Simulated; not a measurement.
For CdSiAs2 (I-42d, No. 122, 8 atoms in the cell; start mp-3078), PBEsol (PAW) gives:

lattice constant a: 5.876 Å
lattice parameter c: 10.960 Å
bulk modulus B0: 67.2 GPa
cohesive energy: 3.34 eV/atom
band gap: 0.60 eV

Q: What does r²SCAN (plane waves, PAW) give for the same quantities?

A: 
- lattice constant a: 5.915 Å (grows by 0.7 %)
- lattice parameter c: 10.943 Å (drops by 0.2 %)
- bulk modulus: 68.3 GPa (rises by 1.6 %)
- cohesive energy: 3.07 eV/atom (drops by 0.27 eV/atom)
- band gap: 1.09 eV (goes up by 0.49 eV)

Changes are worked out from the printed values.

Unless a cell is named, each level is at its own relaxed cell (PBEsol 23.65, r²SCAN 23.93 Å³/atom).

Spin–orbit coupling is included only where a level's name says +SOC; with heavier elements it mostly lowers gaps and can invert bands. Density-functional gaps are differences of (generalised) Kohn–Sham levels.

Caveats: the bulk modulus is −V dP/dV from two relaxed cells at ±2 % in volume (PBEsol, r²SCAN); the relaxation could not lower the start's symmetry, so the cell can be a saddle point above a distorted one (PBEsol, r²SCAN). The program's density-functional and Hartree–Fock values are scalar-relativistic unless marked +SOC, with PAW data made under PBE.

A start named mp-… is a Materials Project structure, which need not be a measured phase.
